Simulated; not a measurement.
**MgTe: energy against volume**

MgTe (zinc blende, F-43m, 32.280 Å³/atom at rest, cube axes along x, y and z) under an equal strain ε along all three axes. LDA in a plane-wave DFT program (PAW, default set), 420 eV, 9×9×9 Γ-centred mesh, Fermi-Dirac smearing 0.05 eV; ions are relaxed within the symmetry of each cell.

Here V stands for volume and E for E less E0.

| volume (Å³/atom) | E less E0 (meV/atom) | pressure (GPa) |
|---|---|---|
| 30.382 | 15.08 | 2.67 |
| 30.850 | 8.36 | 1.94 |
| 31.322 | 3.67 | 1.25 |
| 31.799 | 0.92 | 0.61 |
| 32.280 | 0.00 | 0.01 |
| 32.767 | 0.84 | -0.55 |
| 33.259 | 3.36 | -1.08 |
| 33.755 | 7.48 | -1.57 |
| 34.256 | 13.11 | -2.03 |
| 35.274 | ? | ? |

Problem. Fit E against V with the third-order Birch-Murnaghan form, a cubic in V^(-2/3), and predict the withheld value at V = 35.274.

Solution. With u = V^(-2/3) - 0.0987, the rows have u = 0.0040044, 0.0029631, 0.0019392, 0.0009302, -0.0000620, -0.0010418, -0.0020073, -0.0029568, -0.0038926. Least squares gives E = 0.006 + 137.5·u + 902963·u² + 690880·u³. Residuals (row less fit): 0.000, 0.001, -0.003, 0.004, -0.001, -0.002, -0.003, 0.004, -0.002; standard error 0.004 (degrees of freedom: 5). Its minimum lies at u = -0.0000761, so V0 = (0.0986239)^(-3/2) = 32.29. There d²E/du² = 1806000 and d³E/du³ = 4145000, so B0 = (4/9) × 32.29^(-7/3) × 1806000 × 0.160218 = 38.7 GPa (the last factor turns the table's units into GPa). At the withheld row, u = -0.0057256, so E = 0.006 + 137.5 × (-0.0057256) + 902963 × (-0.0057256)² + 690880 × (-0.0057256)³ = 28.690 meV/atom. The calculation gives 28.67 meV/atom, 0.020 meV/atom below the prediction (0.1 % of the range of E in the table). The row lies outside the fitted rows, so this is an extrapolation. The fitted rows scatter only by rounding.

Other structures, which can take over under pressure, weren't tried. MgTe stands in this structure, whereas wurtzite is the usual form. Rows are the converged runs of the series near zero and its far end; series whose fitted rows scatter by over a few per cent of the range, as at a crossing or softening among them, aren't shown in this form.
